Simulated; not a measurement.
Short convergence ladders for MoS2 (R3m, 3 atoms in the cell)

```xyz
3
Lattice="1.6001 0.9238 6.5145 -1.6001 0.9238 6.5145 0.0000 -1.8476 6.5145" Properties=species:S:1:pos:R:3 pbc="T T T"
Mo     0.0000     0.0000    19.5892
S      0.0000     0.0000     8.0702
S      0.0000     0.0000     4.9504
```

Base method: PBE, PAW files (plane waves).

Base settings: basis.ecutwfc = 420 eV; kpoints.mp_grid.grid = 9 9 9; hamiltonian.xc = pbe; hamiltonian.pseudopotentials = {kind: paw} (the program's default PAW files); scf.occupations.method = fermi_dirac; scf.occupations.width = 0.01 eV.

The count of work is k-points × plane waves × bands × iterations; it is no time. Core times come from one kind of shared machine, to one figure; runs under 30 s give none.

**The cutoff for other potential files**

Level: DFT, PBE, plane waves, harder PAW files (source: dft).

In this ladder: hamiltonian.pseudopotentials = {kind: paw, source: dft}.

The second cell is the first with its lattice scaled by 0.98.

The mesh stays at the base's, so the ladder's end is converged at best in this setting alone.

The first pressure column holds the program's estimate of the finite-basis (Pulay) stress, which hides part of the cutoff error; the other is without it.

Only quantities that move along the ladder and can be compared are tabulated.

```tsv
basis.ecutwfc	free energy less the last step's (meV/atom)	energy of the compressed cell less the first (meV/atom)	pressure (GPa)	pressure without the Pulay estimate (GPa)	largest difference of a force vector from the last step's (eV/Å)	count of work / last
230 eV	2621.65	13.77	-2.94	-87.28	0.103	0.12
280 eV	657.80	38.11	1.17	-29.70	0.139	0.15
355 eV	58.44	26.38	-0.61	-4.59	0.010	0.20
435 eV	2.44	27.57	-0.45	-0.70	0.001	0.28
510 eV	0.46	27.51	-0.45	-0.46	0.000	0.35
610 eV	0.24	27.50	-0.46	-0.46	0.000	0.46
765 eV	0.12	27.49	-0.46	-0.46	0.000	0.65
1020 eV	0.00	27.49	-0.46	-0.46	0.000	1.0
```

Coarsest basis.ecutwfc that holds the pressure within 0.5 GPa of the last step, with all finer ones: 355 eV, at 0.20 of the last step's count of work; the step before is off by 1.6 GPa.

Coarsest basis.ecutwfc that holds the energy of the compressed cell less the first within 2 meV/atom of the last step, with all finer ones: 355 eV, at 0.20 of the last step's count of work; the step before is off by 11 meV/atom.

Coarsest basis.ecutwfc that holds the free energy within 2 meV/atom of the last step, with all finer ones: 510 eV, at 0.35 of the last step's count of work; the step before is off by 2.4 meV/atom.

The energy difference between the two cells stays within 1 meV/atom of the last step's from 435 eV on, the total only from 510 eV on: much of the error is common to both cells and cancels.

At the lowest cutoff the pressure without the Pulay estimate lies 86.8 GPa under the last step's, the usual sign of Pulay stress in an incomplete plane-wave basis.

**The relaxed cell against the cutoff**

On MoS2 (R3m, 3 atoms in the cell): atoms on their sites.

In this ladder: relax = cell and atoms.

The mesh stays at the base's, so the ladder's end is converged at best in this setting alone.

Only quantities that move along the ladder and can be compared are tabulated.

```csv
basis.ecutwfc,relaxed volume (Å³/atom),relaxation steps,core time / last (rough)
250 eV,20.987,92,2
295 eV,21.243,34,0.9
355 eV,21.560,17,0.6
420 eV,21.751,13,0.6
505 eV,21.590,10,0.5
630 eV,21.733,10,0.7
840 eV,21.772,10,1
```

PBE lacks dispersion and barely binds the layers of MoS2, so the relaxed volume hangs on a very soft gap between them. The volume doesn't move smoothly with the cutoff (420 eV lies closer to the last step than 505 eV does): where each relaxation stops on this flat energy surface can matter as much as the basis, and the ladder sets no safe cutoff for the volume.

At the lowest cutoff the cell relaxes to a volume 3.6 % smaller than at the highest. The program relaxes on a stress corrected for the finite basis.

On the base run: the starting cell comes from a database of computed structures (which also holds hypothetical and non-ambient phases and stackings), without a prior relaxation at this level. Its lattice was rescaled by up to half a per cent. One atom was moved a little off its site on purpose. In the base run, forces exceed 1 eV/Å.

Left out of this page: 1 run of the series failed or unconverged.

Keys are those of the program.
